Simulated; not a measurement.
Consider a (001) superlattice of 6 layers of BaS and 8 of KBr (both in the rock salt type), in-plane lattice that of BaS; the cell holds Ba6S6K8Br8.

All values below come from PBE (plane waves to 420 eV, PAW). Scalar-relativistic, without spin–orbit coupling; PBE gaps are too small against experiment. Its k-point mesh 5×5×1, Fermi–Dirac width 0.01 eV.

**Question.** Predict its period and gap.

**Answer.** The period comes out as 46.59 Å. The in-plane lattice vector is 4.546 Å and the PBE gap of the superlattice over the mesh and listed points off it comes out as 2.22 eV.
